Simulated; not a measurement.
Worked calculations on one periodic cell of amorphous Si21Ge3O47: Si21Ge3O47, 71 atoms, volume 1038.3 Å³, made by a melt-quench on the CHGNet potential and relaxed with DFT. O atoms were pushed apart under 1.9 Å during the dynamics, to hinder bonds among them. It is a model cell: composition and starting density were chosen by hand, and all elements were melted together. Cycles of charging were run to anneal it. Method: PBE, scalar-relativistic without spin-orbit coupling (plane waves to 420 eV, PAW). Sampling: a 2×2×2 Γ-centred mesh; Fermi-Dirac width 0.02 eV; no spin polarisation. Its volume was relaxed, its shape was free, and it stands at a mean pressure of 0.0 GPa with stress components up to 0.1 GPa; the relaxation ran on the zone centre alone. Its density went from a set 2.53 to 2.49 g/cm³. The cell is small and was quenched far faster than a real film, so it is one sample of the glass.

### Question
Count formal charges (Si +4, Ge +4, O -2). What does the count lead one to expect at the Fermi level, and what does the calculation give?

### Answer
21 × (+4) + 3 × (+4) + 47 × (-2) = +2. 2 electrons are left on cation states, in cation-cation bonds, defect levels or the conduction band. On this mesh the highest filled and lowest empty level lie 3.80 eV apart, which parts defect or band states and needn't be the band gap.

Four energies for an added electron at PBE on the zone centre alone (charged cells in a uniform background, spin-polarised): neutral at the neutral geometry -52969.446 eV; charged at the neutral geometry -52963.273 eV; charged and relaxed -52964.395 eV; neutral at the charged geometry -52967.920 eV.

### Question
Find the two relaxation energies and their sum, the reorganisation energy.

### Answer
On charging: -52963.273 − (-52964.395) = 1.122 eV. On discharging: -52967.920 − (-52969.446) = 1.526 eV. The sum is 2.648 eV. The carrier's level spreads over 5 of the 71 atoms' worth, so it counts as localised, most on one Ge atom with neighbours O 1.73 Å, O 1.74 Å, O 1.78 Å, O 1.92 Å (neutral geometry). The values are uncorrected: the image energy of a point charge in this cell, 2.84 × 14.40 / (2 × 10.1) = 2.0 eV before screening, is screened by electrons alone at the fixed geometry and by ions too after relaxing, and the carrier can be spread before it relaxes, so the charging term can be off by up to that value times 1/ε∞. The discharging term compares two neutral cells, which have no such image energy. PBE's self-interaction favours spread-out carriers, so a hybrid can localise more.

Four energies for a hole at PBE on the zone centre alone (charged cells in a uniform background, spin-polarised): neutral at the neutral geometry -52969.446 eV; charged at the neutral geometry -52971.237 eV; charged and relaxed -52971.681 eV; neutral at the charged geometry -52968.539 eV.

### Question
Find the two relaxation energies and their sum, the reorganisation energy.

### Answer
On charging: -52971.237 − (-52971.681) = 0.444 eV. On discharging: -52968.539 − (-52969.446) = 0.907 eV. The sum is 1.351 eV. The carrier's level spreads over 4 of the 71 atoms' worth, so it counts as localised, most on one Ge atom with neighbours O 1.84 Å, O 1.85 Å (neutral geometry). The values are uncorrected: the image energy of a point charge in this cell, 2.84 × 14.40 / (2 × 10.1) = 2.0 eV before screening, is screened by electrons alone at the fixed geometry and by ions too after relaxing, and the carrier can be spread before it relaxes, so the charging term can be off by up to that value times 1/ε∞. The discharging term compares two neutral cells, which have no such image energy. PBE's self-interaction favours spread-out carriers, so a hybrid can localise more.
